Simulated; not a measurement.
Functionals compared on H on the 1x1 (001) surface of C54 TiSi2 (cut with top plane 2 Si + Ti), one in a 1x1 cell, started at the site 'hollow Si-Si-Ti #2', in the program (plane waves, PAW). The structure was relaxed with PBE; the other rows are single points on it, each with its references at the same level. Cutoff 420 eV (500 eV for r2SCAN).

Host crystal: C54 TiSi2, a metal or without a clear band gap (PBE).

Set-up: 13 atoms, 6.4 Å thick at the start under the adsorbate (thin: gaps and levels are the slab's own); mesh 8x8x1; 0.1 eV smearing; dipole correction on; 6 atoms held, the rest relaxed; no symmetry held; no spin, no spin-orbit, no U, no dispersion correction. At the end it is bonded to Si + Ti. In PBE it is, or lies within 0.03 eV of, the lowest of the starts that converged. These notes are the PBE run's. Adsorption energies are against ½ H2(g). A negative adsorption energy means that the adsorbate is more stable on the surface than in its reference.

```tsv
functional	adsorption energy (eV)	work function of the top face (eV)	change of the work function (eV)	rough cost of the single point
PBE	-0.15	3.98	0.28	–
RPBE	-0.04	3.86	0.28	about 60 core-seconds (a rough figure)
r2SCAN	-0.17	3.96	0.27	very roughly 100 core-seconds
```

The program is a quantum-chemistry and plane-wave code.
